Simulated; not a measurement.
Worked sum: formation energy of AlIr (CsCl type, Pm-3m) from the elements

Consider the formation energy of AlIr (CsCl type, Pm-3m) from the elements. Reaction: Ir (fcc) + Al (fcc) → AlIr (CsCl type). Negative: the products are lower in energy. The value is per atom of the solid.

AlIr (CsCl type, Pm-3m), 2 atoms in the cell; this is a cell whose start was taken from, or built on, an entry of a structure database, and that this text hasn't matched to a measured one; spin state with PBE: run without spin. Conventional cell: a = 3.016 Å, b = 3.016 Å, c = 3.016 Å, α = 90.00°, β = 90.00°, γ = 90.00°.

Method: PAW, neutral cells at 0 K with nuclei at rest, on structures from PBE. The program runs with its PAW set soft_1. Other levels take these structures. The lattices are those relaxed with PBE, so at other levels the solids can be strained, which adds to the spread. A dispersion term (D3(BJ), or D4 for r2SCAN) was computed beside these levels and is taken off wherever the name lacks it. Space groups of crystals are read within 0.01 Å. The runs are scalar-relativistic, without spin-orbit coupling.

Total energies of the cells in eV, at zero smearing width. They compare only within one column; the weights balance every element.

```tsv
cell	atoms	weight	r2SCAN	r2SCAN+D4
AlIr (CsCl type)	2	+1	-12492.52563	-12492.96133
Ir (fcc)	1	−1	-11950.03796	-11950.33038
Al (fcc)	1	−1	-540.40807	-540.52651
```

r2SCAN: (-12492.52563) − (-11950.03796) − (-540.40807) = -2.080 eV; dividing by 2 atoms gives -1.04 eV/atom.

r2SCAN+D4: (-12492.96133) − (-11950.33038) − (-540.52651) = -2.104 eV; dividing by 2 atoms gives -1.05 eV/atom.

What follows from the r2SCAN value: A formula unit of AlIr has 2 atoms, so it forms with -1.0398 × 2 = -2.080 eV, or -200.7 kJ/mol at 96.485 kJ/mol per eV.
